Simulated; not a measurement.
Carrier properties of BeS under load (space group Imm2)

```
CELL_PARAMETERS angstrom
      0.00707     2.44123     2.42892
      2.44123     0.00707     2.42892
      2.44830     2.44830     0.00000
ATOMIC_POSITIONS crystal
  Be 0.99971 0.99971 0.00029
  S  0.75029 0.75029 0.74971
```

Computed with r2SCAN with spin-orbit coupling, rigid bands (plane waves, PAW). Condition of this run: uniaxial stress along [110] of -1 GPa (compression positive) (the target of the relaxation). Geometry: cell and atoms relaxed with r2SCAN, then loaded as said.

| Quantity | Result |
|---|---|
| band gap | 3.52 eV |
| electron conductivity mass (300 K, dilute) | 0.33 (x), 0.33 (y), 0.53 (z) mₑ |
| hole conductivity mass (300 K, dilute) | 0.80 (x), 0.80 (y), 0.78 (z) mₑ |
| effective density of states N_c (300 K) | 9.4e18 cm⁻³ |
| effective density of states N_v (300 K) | 3.0e19 cm⁻³ |
| density-of-states mass, electrons | 0.52 mₑ |
| density-of-states mass, holes | 1.12 mₑ |
| Seebeck coefficient, n-type 1e19 cm⁻³, 300 K | -262 μV/K |
| best n-type power factor at 300 K for τ = 10 fs (best axis; densities from 1e16 to 1e21 cm⁻³ tried, whether or not they can be reached) | 8.5 μW/(cm·K²) at 1e20 cm⁻³ |
| Seebeck coefficient, p-type 1e19 cm⁻³, 300 K | 366 μV/K |
| best p-type power factor at 300 K for τ = 10 fs (best axis; densities from 1e16 to 1e21 cm⁻³ tried, whether or not they can be reached) | 16.5 μW/(cm·K²) at 3e20 cm⁻³ |

The masses are given along the cubic axes x, y and z. In the xy plane the load makes holes clearly heavier along [110] than along [1-10], which the equal x and y values don't show.

Rigid bands; masses and Seebeck coefficients take one relaxation time τ for all states and one kind of carrier; polarons and phonon drag are left out.
